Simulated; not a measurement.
Consider CdS in the zinc blende structure (space group F-43m, No. 216; a = 5.927 Å). Axes: x, y, z lie along the cube axes.

(Cell as relaxed with PBE.)

Levels (PAW, earlier PAW set): PBE (420 eV, scalar-relativistic without spin-orbit coupling); r2SCAN (500 eV, no spin-orbit coupling).

Each level relaxes its own structure.

```
base                      PBE    r2SCAN
-------------------  --------  --------
volume per atom      26.03 Å³  25.40 Å³
lattice parameter a   5.927 Å   5.879 Å
band gap              1.04 eV   1.54 eV
```

Perturbation: a free-standing slab of 2 layers (4 atoms, 2 a layer) is cut normal to [110], with 15 Å of vacuum and the in-plane cell held at bulk.

```json
[
 {"quantity": "excess energy per area of both faces (slab less bulk energy over the cell's area: twice a surface energy)", "PBE": "0.57 J/m²", "r2SCAN": "___"},
 {"quantity": "gap character", "PBE": "direct at Γ", "r2SCAN": "___"},
 {"quantity": "shortest interatomic distance", "PBE": "2.477 Å", "r2SCAN": "___"}
]
```

### Question
Given the PBE results, estimate those of r2SCAN.

### Answer

- excess energy per area of both faces (slab less bulk energy over the cell's area: twice a surface energy), r2SCAN: 0.79 J/m²
- gap character, r2SCAN: direct at Γ
- shortest interatomic distance, r2SCAN: 2.461 Å

PBE's excess energy per area of both faces lies 0.22 J/m² below r2SCAN's; PBE's shortest interatomic distance lies 0.016 Å above r2SCAN's (0.7 %); the two agree on the gap character. Neither level is exact; r2SCAN is the comparison here, not a measurement.

Slab and bulk use different k-meshes, which limits the precision of the excess energy. Stability against distortions was not tested. k-point labels follow each cell's own Brillouin zone.
